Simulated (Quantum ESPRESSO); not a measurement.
A self-consistent single point of MgTa₂N₃ (P6_3/mcm, 24 atoms in the cell) with Quantum ESPRESSO

Method of the run: LDA (PZ), GBRV 1.5 ultrasoft (LDA) pseudopotentials (plane waves; Quantum ESPRESSO).

Input:

```fortran
&CONTROL
 calculation = 'scf',
 prefix = 'run',
 outdir = './out',
 pseudo_dir = './',
 tprnfor = .true.,
 tstress = .true.,
/
&SYSTEM
 ibrav = 4,
 celldm(1) = 9.8515388080,
 celldm(3) = 2.006144072843,
 nat = 24,
 ntyp = 3,
 ecutwfc = 40,
 ecutrho = 320,
 occupations = 'smearing',
 smearing = 'marzari-vanderbilt',
 degauss = 0.0036749,
/
&ELECTRONS
 conv_thr = 1.0d-10,
 mixing_beta = 0.3,
/
ATOMIC_SPECIES
Mg    24.3050  mg_lda_v1.4.uspp.F.UPF
Ta   180.9479  ta_lda_v1.uspp.F.UPF
N     14.0070  n_lda_v1.2.uspp.F.UPF
ATOMIC_POSITIONS {crystal}
Mg    0.6666666667    0.3333333333    0.5000000000
Mg    0.3333333333    0.6666666667    0.5000000000
Mg    0.3333333333    0.6666666667    0.0000000000
Mg    0.6666666667    0.3333333333    0.0000000000
Ta    0.3360600000    0.3360600000    0.7500000000
Ta    0.6639400000    0.6639400000    0.2500000000
Ta    0.0000000000    0.3360600000    0.2500000000
Ta    0.0000000000    0.6639400000    0.7500000000
Ta    0.6639400000    0.0000000000    0.7500000000
Ta    0.3360600000    0.0000000000    0.2500000000
Ta    0.0000000000    0.0000000000    0.0000000000
Ta    0.0000000000    0.0000000000    0.5000000000
N     0.6710200000    0.0000000000    0.1195800000
N     0.3289800000    0.0000000000    0.8804200000
N     0.6710200000    0.6710200000    0.6195800000
N     0.3289800000    0.3289800000    0.3804200000
N     0.0000000000    0.6710200000    0.1195800000
N     0.0000000000    0.3289800000    0.8804200000
N     0.3289800000    0.0000000000    0.6195800000
N     0.6710200000    0.0000000000    0.3804200000
N     0.3289800000    0.3289800000    0.1195800000
N     0.6710200000    0.6710200000    0.8804200000
N     0.0000000000    0.3289800000    0.6195800000
N     0.0000000000    0.6710200000    0.3804200000
K_POINTS {automatic}
6 6 3  0 0 0
```

Output, abridged:

```
     G-vector sticks info
     --------------------
     sticks:   dense  smooth     PW     G-vecs:    dense   smooth      PW
     Sum        2149    1069    313               160529    56863    8683

     bravais-lattice index     =            4
     lattice parameter (alat)  =       9.8515  a.u.
     unit-cell volume          =    1661.1352 (a.u.)^3
     number of atoms/cell      =           24
     number of atomic types    =            3
     number of electrons       =       204.00
     number of Kohn-Sham states=          122
     kinetic-energy cutoff     =      40.0000  Ry
     charge density cutoff     =     320.0000  Ry
     scf convergence threshold =      1.0E-10
     mixing beta               =       0.3000
     number of iterations used =            8  plain     mixing
     Exchange-correlation= SLA  PZ   NOGX NOGC
                           (   1   1   0   0   0   0   0)

     crystal axes: (cart. coord. in units of alat)
               a(1) = (   1.000000   0.000000   0.000000 )
               a(2) = (  -0.500000   0.866025   0.000000 )
               a(3) = (   0.000000   0.000000   2.006144 )

     reciprocal axes: (cart. coord. in units 2 pi/alat)
               b(1) = (  1.000000  0.577350 -0.000000 )
               b(2) = (  0.000000  1.154701  0.000000 )
               b(3) = (  0.000000 -0.000000  0.498469 )

     ./mg_lda_v1.4.uspp.F.UPF
     Pseudo is Ultrasoft, Zval = 10.0
     Using radial grid of  821 points,  7 beta functions with:
     Q(r) pseudized with  8 coefficients,  rinner =    1.200   1.200   1.200
                                                       1.200   1.200

     ./ta_lda_v1.uspp.F.UPF
     Pseudo is Ultrasoft + core correction, Zval = 13.0
     Using radial grid of  921 points,  7 beta functions with:
     Q(r) pseudized with  6 coefficients,  rinner =    1.300   1.300   1.300
                                                       1.300   1.300   1.300
   [... lines left out ...]
        k(    3) = (   0.0000000   0.1924501   0.0000000), wk =   0.1111111
        k(    4) = (   0.0000000   0.1924501   0.1661562), wk =   0.2222222
        k(    5) = (   0.0000000   0.3849002   0.0000000), wk =   0.1111111
        k(    6) = (   0.0000000   0.3849002   0.1661562), wk =   0.2222222
        k(    7) = (   0.0000000  -0.5773503   0.0000000), wk =   0.0555556
        k(    8) = (   0.0000000  -0.5773503   0.1661562), wk =   0.1111111
        k(    9) = (   0.1666667   0.2886751   0.0000000), wk =   0.1111111
        k(   10) = (   0.1666667   0.2886751   0.1661562), wk =   0.2222222
        k(   11) = (   0.1666667   0.4811252   0.0000000), wk =   0.2222222
        k(   12) = (   0.1666667   0.4811252   0.1661562), wk =   0.4444444
        k(   13) = (   0.3333333   0.5773503   0.0000000), wk =   0.0370370
        k(   14) = (   0.3333333   0.5773503   0.1661562), wk =   0.0740741

     Dense  grid:   160529 G-vectors     FFT dimensions: (  60,  60, 120)

     Smooth grid:    56863 G-vectors     FFT dimensions: (  40,  40,  80)

     Initial potential from superposition of free atoms

     starting charge     202.7918, renormalised to     204.0000

     negative rho (up, down):  7.507E-01 0.000E+00
     Self-consistent Calculation

     iteration #  1     ecut=    40.00 Ry     beta= 0.30
     Davidson diagonalization with overlap
     ethr =  1.00E-02,  avg # of iterations =  2.0

     negative rho (up, down):  7.578E-01 0.000E+00

     total energy              =   -1878.69184991 Ry
     estimated scf accuracy    <       7.02927901 Ry

     iteration #  2     ecut=    40.00 Ry     beta= 0.30
     Davidson diagonalization with overlap
     ethr =  3.45E-03,  avg # of iterations =  2.1

     negative rho (up, down):  7.657E-01 0.000E+00

     total energy              =   -1879.90796473 Ry
     estimated scf accuracy    <       0.17679160 Ry

     iteration #  3     ecut=    40.00 Ry     beta= 0.30
     Davidson diagonalization with overlap
     c_bands:  1 eigenvalues not converged
     ethr =  8.67E-05,  avg # of iterations =  7.7

     negative rho (up, down):  7.751E-01 0.000E+00

     total energy              =   -1879.91982987 Ry
     estimated scf accuracy    <       0.10549819 Ry

   [... 11 blocks of this kind left out ...]

     iteration # 15     ecut=    40.00 Ry     beta= 0.30
     Davidson diagonalization with overlap
     ethr =  1.63E-13,  avg # of iterations =  4.5

     negative rho (up, down):  7.837E-01 0.000E+00

     total energy              =   -1879.94127272 Ry
     estimated scf accuracy    <          6.0E-10 Ry

     iteration # 16     ecut=    40.00 Ry     beta= 0.30
     Davidson diagonalization with overlap
     ethr =  1.63E-13,  avg # of iterations =  3.3

     negative rho (up, down):  7.837E-01 0.000E+00
     End of self-consistent calculation

          k = 0.0000 0.0000 0.0000 (  7095 PWs)   bands (ev):

   -57.3685 -57.3685 -57.3644 -57.3644 -52.1132 -52.1130 -51.0527 -51.0525
   -50.9896 -50.9896 -50.9896 -50.9896 -24.8412 -24.8412 -24.8411 -24.8411
   -24.8277 -24.8271 -24.8193 -24.8190 -24.8145 -24.8145 -24.8145 -24.8145
   -18.8090 -18.7834 -18.6652 -18.6652 -18.6605 -18.6605 -17.8130 -17.8130
   -17.8045 -17.8045 -17.7795 -17.7347 -17.7344 -17.7228 -17.7160 -17.6940
   -17.5829 -17.5829 -17.5684 -17.5684 -17.1949 -17.1949 -17.1946 -17.1946
     0.0263   1.1076   1.3626   2.1491   2.1491   2.3595   2.3595   2.6883
     2.6883   2.8772   2.8772   2.9169   8.4254   9.4041   9.8924   9.8924
     9.9725  10.5982  10.7485  10.7919  10.8293  10.9479  10.9479  11.0010
    11.0010  11.1955  11.1955  11.4330  11.7672  12.0300  12.0300  12.3109
    12.3685  12.3685  12.4245  12.5911  12.5911  13.0073  13.0073  13.3880
    13.3880  13.8998  13.8998  13.9575  13.9575  14.4019  14.4019  15.3363
    16.4771  17.0500  17.2366  17.2813  17.4183  17.7395  17.7395  17.8983
    18.8581  19.1310  19.2438  19.2438  19.7317  19.7317  19.7472  19.7472
    20.0100  20.0100  20.0693  20.0693  20.2023  20.2023  20.6443  20.6443
    20.7244  20.8220

          k = 0.0000 0.0000 0.1662 (  7066 PWs)   bands (ev):

   -57.3685 -57.3685 -57.3644 -57.3644 -52.1131 -52.1130 -51.0527 -51.0526
   -50.9896 -50.9896 -50.9896 -50.9896 -24.8412 -24.8412 -24.8411 -24.8411
   -24.8276 -24.8273 -24.8192 -24.8191 -24.8145 -24.8145 -24.8145 -24.8145
   -18.8025 -18.7903 -18.6641 -18.6641 -18.6612 -18.6612 -17.8107 -17.8107
   -17.8065 -17.8065 -17.7680 -17.7434 -17.7344 -17.7342 -17.7042 -17.6962
   -17.5790 -17.5790 -17.5718 -17.5718 -17.1949 -17.1949 -17.1947 -17.1947
     0.1728   0.5893   1.9846   2.1898   2.1898   2.2898   2.2898   2.6354
     2.7526   2.7526   2.8419   2.8419   8.8060   9.4741   9.9591  10.0487
    10.0487  10.0803  10.1029  10.3661  10.4815  10.4815  11.1052  11.1052
    11.3172  11.3172  11.5346  11.7263  12.0401  12.0401  12.1381  12.1704
    12.3621  12.3621  12.8049  12.8049  12.8959  13.1488  13.1488  13.4208
   [... lines left out ...]
     the Fermi energy is    17.7627 ev
!    total energy              =   -1879.94127272 Ry
   [... lines left out ...]
     atom   13 type  3   force =     0.00079792   -0.00000000    0.01541703
     atom   14 type  3   force =    -0.00079792   -0.00000000   -0.01541703
     atom   15 type  3   force =     0.00039896    0.00069102    0.01541703
     atom   16 type  3   force =    -0.00039896   -0.00069102   -0.01541703
     atom   17 type  3   force =    -0.00039896    0.00069102    0.01541703
     atom   18 type  3   force =     0.00039896   -0.00069102   -0.01541703
     atom   19 type  3   force =    -0.00079792   -0.00000000    0.01541703
     atom   20 type  3   force =     0.00079792    0.00000000   -0.01541703
     atom   21 type  3   force =    -0.00039896   -0.00069102    0.01541703
     atom   22 type  3   force =     0.00039896    0.00069102   -0.01541703
     atom   23 type  3   force =     0.00039896   -0.00069102    0.01541703
     atom   24 type  3   force =    -0.00039896    0.00069102   -0.01541703

     Total force =     0.053486     Total SCF correction =     0.000001

     negative rho (up, down):  7.837E-01 0.000E+00
          total   stress  (Ry/bohr**3)                   (kbar)     P=     -114.87
  -0.00073312  -0.00000000   0.00000000         -107.85       -0.00        0.00
  -0.00000000  -0.00073312  -0.00000000           -0.00     -107.85       -0.00
   0.00000000  -0.00000000  -0.00087643            0.00       -0.00     -128.93

   JOB DONE.
```

The run converged in 16 iterations.

The starting cell comes from a database of computed structures (which also holds hypothetical and non-ambient phases and stackings), without a prior relaxation at this level. Spin-orbit coupling is off. Spin polarisation is off. With a pressure of about -11 GPa the cell is away from its equilibrium volume at this level.

Cost on one core of a shared machine: roughly 10 min.
